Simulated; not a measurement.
Mo2N, pressure series

Base system: Mo₂N in the anti-anatase structure (space group I4_1/amd, No. 141).

```
Mo2N
1.0
   -2.12753     2.12753     3.96277
    2.12753    -2.12753     3.96277
    2.12753     2.12753    -3.96277
Mo N
4 2
Cartesian
  0.00000   2.12753   3.85516
  0.00000   0.00000   1.87377
  0.00000   0.00000   6.05176
  0.00000   2.12753   0.10761
  2.12753   0.00000   1.98138
  0.00000   0.00000   3.96277
```

Cell and atoms are relaxed at each pressure.

Level of theory: r2SCAN, PAW, 500 eV (no spin-orbit coupling), earlier PAW set.

| case | shortest interatomic distance | density | c/a ratio |
|---|---|---|---|
| base | 2.089 Å | 9.53 g/cm³ | 1.863 |
| pressure −2 GPa | 2.093 Å | 9.47 g/cm³ | 1.865 |
| pressure −1 GPa | 2.091 Å | 9.50 g/cm³ | 1.864 |
| pressure 3 GPa | 2.084 Å | 9.62 g/cm³ | 1.860 |
| pressure 7 GPa | 2.077 Å | 9.73 g/cm³ | 1.857 |
| pressure 15 GPa | 2.065 Å | 9.95 g/cm³ | 1.851 |
| pressure 30 GPa | 2.044 Å | 10.32 g/cm³ | 1.843 |
| pressure 50 GPa | 2.020 Å | 10.76 g/cm³ | 1.835 |
| pressure 75 GPa | 1.995 Å | 11.25 g/cm³ | 1.826 |
| pressure 100 GPa | 1.973 Å | 11.69 g/cm³ | 1.820 |

Load acts through the strain it causes; cell and atoms are relaxed under it. Whether these cells are dynamically stable was not tested. No other phases were tried under pressure. The final runs are not spin-polarised.
